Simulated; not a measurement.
# (GaAs)6/(InAs)6 zinc blende (001) superlattice on GaAs

A (001) superlattice of 6 double layers of GaAs and 6 of InAs (both in the zinc blende type), in-plane lattice that of GaAs; the cell holds Ga6As12In6. Offsets are the edge of InAs less that of GaAs.

Methods: PBE (plane waves to 420 eV, PAW); r2SCAN (plane waves to 500 eV, PAW); HSE06 (plane waves to 420 eV, PAW); HSE06 with spin-orbit coupling (plane waves to 420 eV, PAW). Geometries and values that name no level are of the first. Values not marked SOC have no spin–orbit coupling; PBE gaps are too small against experiment. Its k-point mesh 8×8×1, Fermi–Dirac width 0.01 eV. HSE06 ran on meshes of its own (4×4×1, 5×5×4, 5×5×3, 4×4×3); its edges and gaps are taken over the mesh and over extra points off it, mostly where PBE has its edges.

period: 37.15 Å
in-plane lattice vector: 4.064 Å
strain of bulk InAs held on this lattice, in plane and along the normal: -7.10 %, then +7.24 %
PBE gap of the superlattice over the mesh and listed points off it: under 0.05 eV
HSE06 gap of the superlattice over the mesh and listed points off it: 0.44 eV
r2SCAN gap of the superlattice over the mesh and listed points off it: 0.12 eV
HSE06+SOC gap of the superlattice over the mesh and listed points off it: 0.32 eV
valence offset with the HSE06 line-up: +0.41 eV
conduction offset with the HSE06 line-up: -0.44 eV
valence offset (HSE06+SOC): +0.41 eV
conduction offset (HSE06+SOC): -0.43 eV
alignment (HSE06+SOC): type I (straddling)

```yaml
crystal:
  lattice:
    - [4.06417, 0.00000, 0.00000]
    - [0.00000, 4.06417, 0.00000]
    - [0.00000, 0.00000, 37.14503]
  atoms:
    - { symbol: Ga, position: [0.00000, 0.00000, 0.00221] }
    - { symbol: As, position: [0.50000, 0.00000, 0.04095] }
    - { symbol: Ga, position: [0.50000, 0.50000, 0.07964] }
    - { symbol: As, position: [0.00000, 0.50000, 0.11830] }
    - { symbol: Ga, position: [0.00000, 0.00000, 0.15696] }
    - { symbol: As, position: [0.50000, 0.00000, 0.19561] }
    - { symbol: Ga, position: [0.50000, 0.50000, 0.23426] }
    - { symbol: As, position: [0.00000, 0.50000, 0.27292] }
    - { symbol: Ga, position: [0.00000, 0.00000, 0.31158] }
    - { symbol: As, position: [0.50000, 0.00000, 0.35027] }
    - { symbol: Ga, position: [0.50000, 0.50000, 0.38901] }
    - { symbol: As, position: [0.00000, 0.50000, 0.42735] }
    - { symbol: In, position: [0.00000, 0.00000, 0.47232] }
    - { symbol: As, position: [0.50000, 0.00000, 0.51693] }
    - { symbol: In, position: [0.50000, 0.50000, 0.56157] }
    - { symbol: As, position: [0.00000, 0.50000, 0.60626] }
    - { symbol: In, position: [0.00000, 0.00000, 0.65093] }
    - { symbol: As, position: [0.50000, 0.00000, 0.69561] }
    - { symbol: In, position: [0.50000, 0.50000, 0.74029] }
    - { symbol: As, position: [0.00000, 0.50000, 0.78496] }
    - { symbol: In, position: [0.00000, 0.00000, 0.82965] }
    - { symbol: As, position: [0.50000, 0.00000, 0.87429] }
    - { symbol: In, position: [0.50000, 0.50000, 0.91890] }
    - { symbol: As, position: [0.00000, 0.50000, 0.96387] }
```
